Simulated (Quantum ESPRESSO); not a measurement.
Worked example: self-consistent single point of RbNO₃ (R32, 5 atoms in the cell) in Quantum ESPRESSO.

Level of theory: PBEsol, GBRV 1.5 ultrasoft (PBESOL) pseudopotentials (plane waves; Quantum ESPRESSO 7.5).

The change in words: lattice scaled by 0.98. Reference geometry:
```
RbNO3
1.0
    3.11148     1.79641     3.11782
   -3.11148     1.79641     3.11782
    0.00000    -3.59282     3.11782
Rb N O
1 1 3
Direct
  0.50000   0.50000   0.50000
  0.00000   0.00000   0.00000
  0.00000   0.79343   0.20657
  0.20657   0.00000   0.79343
  0.79343   0.20657   0.00000
```

Reference input (self-consistent single point, DFT, PBEsol, plane waves, GBRV 1.5 ultrasoft (PBESOL) pseudopotentials): ecutwfc = 40 Ry; ecutrho = 200 Ry; occupations = fixed; potentials = {Rb: rb_pbesol_v1.uspp.F.UPF, N: n_pbesol_v1.2.uspp.F.UPF, O: o_pbesol_v1.2.uspp.F.UPF}; K_POINTS = automatic 5 5 5 0 0 0; nbnd = 20; conv_thr = 1e-10 Ry; mixing_beta = 0.7. This run's input differs from it in these lines:

```diff
@@ -25,5 +25,5 @@
 CELL_PARAMETERS {angstrom}
-   3.11147664     1.79641187     3.11781800
-  -3.11147664     1.79641187     3.11781800
-   0.00000000    -3.59282375     3.11781800
+   3.04924708     1.76048362     3.05546200
+  -3.04924708     1.76048362     3.05546200
+   0.00000000    -3.52096724     3.05546200
 ATOMIC_POSITIONS {crystal}
```

Log, with long lists cut:

```
     Self-consistent Calculation

     iteration #  1     ecut=    40.00 Ry     beta= 0.70

     negative rho (up, down):  6.672E-02 0.000E+00

     total energy              =    -169.49143151 Ry
     estimated scf accuracy    <       0.71429018 Ry

     iteration #  2     ecut=    40.00 Ry     beta= 0.70

     negative rho (up, down):  6.703E-02 0.000E+00

     total energy              =    -169.66108959 Ry
     estimated scf accuracy    <       1.06775290 Ry

     iteration #  3     ecut=    40.00 Ry     beta= 0.70

     negative rho (up, down):  6.746E-02 0.000E+00

     total energy              =    -169.84056628 Ry
     estimated scf accuracy    <       0.00622839 Ry

   [... 6 blocks of this kind left out ...]

     iteration # 10     ecut=    40.00 Ry     beta= 0.70

     negative rho (up, down):  6.736E-02 0.000E+00

     total energy              =    -169.84525233 Ry
     estimated scf accuracy    <          1.4E-09 Ry

     iteration # 11     ecut=    40.00 Ry     beta= 0.70

     negative rho (up, down):  6.736E-02 0.000E+00
     End of self-consistent calculation

     highest occupied, lowest unoccupied level (ev):     1.3384    4.4298

!    total energy              =    -169.84525233 Ry
     estimated scf accuracy    <          3.9E-12 Ry

     convergence has been achieved in  11 iterations

     negative rho (up, down):  6.736E-02 0.000E+00

     Forces acting on atoms (cartesian axes, Ry/au):

     atom    1 type  1   force =    -0.00000000    0.00000000    0.00000000
     atom    2 type  2   force =     0.00000000    0.00000000    0.00000000
     atom    3 type  3   force =     0.00046804   -0.00081067   -0.00000000
     atom    4 type  3   force =     0.00046804    0.00081067    0.00000000
     atom    5 type  3   force =    -0.00093608    0.00000000    0.00000000

     Total force =     0.001621     Total SCF correction =     0.000007

     negative rho (up, down):  6.736E-02 0.000E+00
          total   stress  (Ry/bohr**3)                   (kbar)     P=       -6.83
  -0.00007608  -0.00000000   0.00000000          -11.19       -0.00        0.00
   0.00000000  -0.00007608   0.00000000            0.00      -11.19        0.00
  -0.00000000   0.00000000   0.00001279           -0.00        0.00        1.88

   JOB DONE.
```

The run converged in 11 iterations. Against the reference run the free energy drops by 18.7 meV/atom, the pressure goes from -4.19 to -0.68 GPa, the largest force goes from 1.478 to 0.024 eV/Å and the gap on the mesh goes from 2.961 to 3.091 eV.

The starting cell comes from a database of computed structures (which also holds hypothetical and non-ambient phases and stackings), without a prior relaxation at this level. Its lattice was rescaled by a random factor within 2.5 % of one. For this run, on top of that: lattice scaled by 0.98.
